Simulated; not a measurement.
**The (0001) surface of graphite in its 1x1 cell, outermost plane spacing 3.37 Å in the ideal cut**

Computed with PBE with D3(BJ) dispersion (plane waves to 420 eV, PAW).

Set-up: 8 atoms, 10.1 Å thick at the start (thin: gaps and levels are the slab's own); mesh 17x17x1; 0.1 eV smearing; dipole correction on; all atoms relaxed; symmetry of the start imposed; no spin, no spin-orbit, no U.

| Property | Value |
|---|---|
| surface energy (mean of both faces) | 0.18 J/m² |
| surface energy before relaxation | 0.18 J/m² |
| work function of the top face | 4.26 eV |
| energy released by relaxation | 0.000 eV |
| cost | around 22 core-seconds (rough) |
